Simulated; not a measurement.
**KNbO3, response to strain**

Consider KNbO₃ in the cubic perovskite structure (space group Pm-3m, No. 221).

```
KNbO3
1.0
    4.02662     0.00000     0.00000
    0.00000     4.02662     0.00000
    0.00000     0.00000     4.02662
K Nb O
1 1 3
Direct
  0.00000   0.00000   0.00000
  0.50000   0.50000   0.50000
  0.00000   0.50000   0.50000
  0.50000   0.50000   0.00000
  0.50000   0.00000   0.50000
```

Cartesian axes are those of the cell as printed.

Strains are applied to the cell and any free atomic positions relax; under biaxial strain the out-of-plane vector relaxes too.

Calculations: PBE (plane waves to 420 eV, PAW, no SOC), earlier PAW set.

Notes on the quantities. pressure: mean of the normal stresses, compression positive; energy relative to the base: free energy F.

```csv
change,volume per atom,pressure,energy relative to the base,gap character,band gap
base,13.06 Å³,0.00 GPa,0 meV/atom,"indirect, R → Γ",1.53 eV
"biaxial strain −0.99 %, plane normal [001], relaxed out of plane",12.85 Å³,2.97 GPa,+3.5 meV/atom,"indirect, A → Γ",1.56 eV
"biaxial strain +0.66 %, plane normal [001], relaxed out of plane",13.20 Å³,-1.80 GPa,+1.5 meV/atom,"indirect, A → Γ",1.50 eV
"biaxial strain +1.98 %, plane normal [001], relaxed out of plane",13.48 Å³,-5.00 GPa,+13 meV/atom,"indirect, A → Γ",1.43 eV
"biaxial strain +1.19 %, plane normal [110], relaxed out of plane",13.27 Å³,-2.69 GPa,+4.0 meV/atom,"indirect, T → Γ",1.46 eV
isotropic strain −1.17 %,12.60 Å³,6.71 GPa,+9.2 meV/atom,"indirect, R → Γ",1.61 eV
isotropic strain +1.50 %,13.65 Å³,-7.09 GPa,+14 meV/atom,"indirect, R → Γ",1.44 eV
isotropic strain +5.32 %,15.25 Å³,-19.15 GPa,+152 meV/atom,"indirect, R → Γ",1.21 eV
```

No phonon test of stability was made. Many cubic perovskites are stable only at high temperature; tilts and polar distortions were not tested. This is not the structure that KNbO3 has at room temperature and ambient pressure. k-point labels follow each cell's own Brillouin zone.

The program is a first-principles code.
